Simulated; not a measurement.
rock salt PbS, (110) cell, strained to CaSe (held in plane at the lattice of CaSe): strain -0.84 and -0.85 % in plane, +0.67 % along the normal after relaxing.

```yaml
crystal:
  lattice:
    - [4.21250, 0.00000, 0.00000]
    - [0.00000, 5.95722, 0.00000]
    - [0.00000, 0.00000, 4.27703]
  atoms:
    - { symbol: Pb, position: [0.00000, 0.00000, 0.00000] }
    - { symbol: S, position: [0.00000, 0.50000, 0.00000] }
    - { symbol: Pb, position: [0.50000, 0.50000, 0.50000] }
    - { symbol: S, position: [0.50000, 0.00000, 0.50000] }
```

Values marked by level come from PBE (plane waves to 420 eV, PAW); r2SCAN (plane waves to 500 eV, PAW); PBE with spin-orbit coupling (plane waves to 420 eV, PAW); HSE06 (plane waves to 420 eV, PAW). Geometries and values that name no level are of the first. Values not marked SOC have no spin–orbit coupling. Its k-point mesh 7×5×7, Fermi–Dirac width 0.01 eV. HSE06 ran on meshes of its own (5×4×5); its edges and gaps are taken over the mesh and over extra points off it, mostly where PBE has its edges.

All levels ran on one geometry.

```
level     mesh                          gap (eV)  valence edge over the mean potential (eV)  conduction edge (eV)
-------  -----  --------------------------------  -----------------------------------------  --------------------
PBE      7×5×7                              0.39                                       3.73                  4.11
r2SCAN   7×5×7                              0.64                                       3.61                  4.25
HSE06    5×4×5                               [?]                                        [?]                   [?]
PBE+SOC  7×5×7  closed, bands overlapping by 0.1                                          –                     –
```

Task: What belongs in the gaps?

Result: 
- HSE06, gap (eV): 0.83
- HSE06, valence edge over the mean potential (eV): 3.44
- HSE06, conduction edge (eV): 4.26
